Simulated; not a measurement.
H on the 1x1 (0001) surface of MoP (cut with top plane Mo), one in a 2x2 cell, energies for each (36.4 Å²). Energies are against ½ H2(g), without zero-point or thermal terms; each row is named by its start.

These are PBE (plane waves to 420 eV, PAW) values and carry that method's errors.

Slab: 29 atoms, 9.4 Å thick at the start under the adsorbate (thin: gaps and levels are the slab's own); k 5x5x1, smearing 0.1 eV, dipole-corrected; 12 atoms held, the rest relaxed; each run with such symmetry as its start has; no spin, no spin-orbit, no U, no dispersion correction.

A negative adsorption energy means that the adsorbate is more stable on the surface than in its reference. Heights count from the host atoms within 0.3 Å of the top one.

```
starting site              E_ads (eV)  height (Å)  nearest host atom (Å)  bonded to  Δ work function (eV)  lateral drift (Å)
-------------------------  ----------  ----------  ---------------------  ---------  --------------------  -----------------
over P at depth 1.4 Å           -0.60        0.93                Mo 2.07       3 Mo                  0.05                0.0
top Mo                          -0.16        1.81                Mo 1.76         Mo                  0.63                0.0
hollow Mo-Mo-Mo                 -0.83        0.79                Mo 2.01       3 Mo                  0.08                0.0
bridge Mo-Mo (span 3.2 Å)       -0.83        0.80                Mo 2.02       3 Mo                  0.08                0.9
```
